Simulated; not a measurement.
## Sr: response to strain

Base system: Sr in the fcc (Cu type) structure (space group Fm-3m, No. 225).

```
CELL_PARAMETERS angstrom
      0.00000     3.01445     3.01445
      3.01445     0.00000     3.01445
      3.01445     3.01445     0.00000
ATOMIC_POSITIONS crystal
  Sr 0.00000 0.00000 0.00000
```

Strains are applied to the cell and any free atomic positions relax.

All numbers come from PBE/PAW, without spin-orbit coupling, earlier PAW set.

Notes on the quantities. energy relative to the base: free energy F.

```csv
isotropic strain (%),energy relative to the base (meV/atom)
-4.65,43.9
-4.41,39.2
0,0.0
0.65,0.7
1.14,2.2
2.51,?
3.93,25.0
```

Problem. Fit ΔE = Aε² + Bε³ (ε in %) to the rows shown and predict the withheld row.

Solution. Least squares on the printed values gives A = 1.81 and B = -0.048 meV/atom (largest residual 0.1 meV/atom); this predicts 10.6 meV/atom, and the run gives 10.4 meV/atom, 0.2 lower.

No phonon test of stability was made.
